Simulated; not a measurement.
Results of r²SCAN (PAW) for B2O3 (model structure, started from the beta Ga2O3 type, C2/m, No. 12, 10 atoms in the cell).

Numerical settings: plane-wave cutoff 560 eV, 14×14×8 k mesh (along the axes of the cell as run), Fermi–Dirac smearing 0.01 eV, scalar-relativistic PAW data made under PBE.

Cell (relaxed at this level):

B2O3 is taken in the monoclinic space group C2/m (No. 12), Pearson symbol mS20. Lattice parameters: a = 12.6992 Å, b = 2.3913 Å, c = 4.6750 Å, α = 90.00°, β = 100.24°, γ = 90.00°. B1 on 4i is surrounded by 4 O at 1.470–1.477 Å (tetrahedral). B2 on 4i is surrounded by 1 O at 1.545 Å and 4 O at 1.623–1.635 Å. O1 on 4i is coordinated by 1 B at 1.477 Å and 2 B at 1.623 Å (trigonal pyramidal). O2 on 4i is surrounded by 1 B at 1.475 Å and 2 B at 1.635 Å (trigonal pyramidal). O3 on 4i is surrounded by 2 B at 1.470 Å and 1 B at 1.545 Å (trigonal planar). (Neighbours: up to the widest gap in distance over summed covalent radii, below 1.35, at either atom.)
(The calculation used a cell of 10 atoms; values per cell refer to that cell.)

Estimate the band gap, smallest direct gap on the k points sampled and direct gap at Γ that the calculation returns.


- band gap: 6.84 eV (indirect)
- smallest direct gap on the k points sampled: 7.28 eV
- direct gap at Γ: 7.63 eV

Note: the relaxation could raise the start's symmetry but not lower it, so the cell can be a saddle point; the cell has widely spaced layers and the level no dispersion term, so their spacing and the moduli can rest on weak binding.

The computed numbers hold no vibrational or temperature effects.

A model structure was made by putting elements into a prototype or built by hand; it is no filed structure, need not be a known phase, and can be a saddle point held by its symmetry.
